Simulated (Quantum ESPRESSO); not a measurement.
Worked example: relaxation of the atoms of Lu (P1, 4 atoms in the cell) in Quantum ESPRESSO.

Computed with PBE, PSlibrary PAW (PBE) pseudopotentials (plane waves; Quantum ESPRESSO).

Input:

```fortran
&CONTROL
   calculation = 'relax'
   outdir = './work'
   pseudo_dir = './'
/
&SYSTEM
   ibrav = 0
   nat = 4
   ntyp = 1
   ecutwfc = 50
   ecutrho = 400
   occupations = 'smearing'
   smearing = 'mp'
   degauss = 0.0073499
/
&ELECTRONS
   conv_thr = 1.0d-9
   mixing_beta = 0.3
/
&IONS
   upscale = 10
/
ATOMIC_SPECIES
Lu   174.9668  Lu.pbe-spdn-kjpaw_psl.1.0.0.UPF
CELL_PARAMETERS {angstrom}
   3.4926390000     0.0000000000     0.0000000000
  -1.7463200000     3.0247140000     0.0000000000
   0.0000000000     0.0000000000    11.2375900000
ATOMIC_POSITIONS {crystal}
Lu   -0.0014010000    0.0052980000   -0.0004640000
Lu   -0.0089660000    0.0216960000    0.4955180000
Lu    0.3490570000    0.6575530000    0.2560000000
Lu    0.6613110000    0.3154550000    0.7489470000
K_POINTS {automatic}
6 6 2  0 0 0
```

Output (repeated stretches shortened):

```
     Self-consistent Calculation

     iteration #  1     ecut=    50.00 Ry     beta= 0.30

     Threshold (ethr) on eigenvalues was too large:
     Diagonalizing with lowered threshold

     total energy              =   -2669.70223293 Ry
     estimated scf accuracy    <       0.10718667 Ry

     iteration #  2     ecut=    50.00 Ry     beta= 0.30

     total energy              =   -2669.63292182 Ry
     estimated scf accuracy    <       2.58974389 Ry

     iteration #  3     ecut=    50.00 Ry     beta= 0.30

     total energy              =   -2669.72202796 Ry
     estimated scf accuracy    <       0.02143896 Ry

   [... 9 blocks of this kind left out ...]

     iteration # 13     ecut=    50.00 Ry     beta= 0.30

     total energy              =   -2669.72345305 Ry
     estimated scf accuracy    <          7.4E-09 Ry

     iteration # 14     ecut=    50.00 Ry     beta= 0.30
     End of self-consistent calculation

     the Fermi energy is    10.0321 ev

!    total energy              =   -2669.72345304 Ry
     estimated scf accuracy    <          9.4E-10 Ry
     smearing contrib. (-TS)   =      -0.00033629 Ry
     internal energy E=F+TS    =   -2669.72311676 Ry

     convergence has been achieved in  14 iterations

     Forces acting on atoms (cartesian axes, Ry/au):

     atom    1 type  1   force =     0.00280715   -0.00295264    0.00409647
     atom    2 type  1   force =     0.00620246   -0.00560838    0.01387667
     atom    3 type  1   force =    -0.00584334    0.00399397   -0.01633803
     atom    4 type  1   force =    -0.00316627    0.00456705   -0.00163512

     Total force =     0.025425     Total SCF correction =     0.000153

     BFGS Geometry Optimization
   [... lines left out ...]
     the Fermi energy is    10.0268 ev
!    total energy              =   -2669.72671042 Ry
     Total force =     0.001743     Total SCF correction =     0.000045
     bfgs converged in  13 scf cycles and  12 bfgs steps
     Final energy             =   -2669.7267104186 Ry
   [... lines left out ...]

     File ./work/pwscf.bfgs deleted, as requested
Begin final coordinates

ATOMIC_POSITIONS (crystal)
Lu               0.0009718927       -0.0022869152       -0.0002452356
Lu              -0.0008240215        0.0020660396        0.4998483490
Lu               0.3371063941        0.6684806247        0.2500794028
Lu               0.6627467347        0.3317422508        0.7503184838
End final coordinates

   JOB DONE.
```

The run converged.  The full log also holds: “c_bands:  1 eigenvalues not converged”. The full log also holds: “WARNING: bfgs curvature condition failed, Theta= 0.915”.

Summary of the result:
- Free energy E − TS: -36323.4823 eV
- Fermi level (on the code's own zero): 10.03 eV
- Largest force (vector length): 0.028 eV/Å
- Relaxation steps: 12

The starting cell was generated: these elements placed on a structure prototype, without a prior relaxation; it need not be a known phase or ordering of this composition. Its atoms were displaced at random from the sites of space group no. 194. For this run, on top of that: atoms moved at random. Spin-orbit coupling is off.

Cost on one core of a shared machine: roughly 10 min.
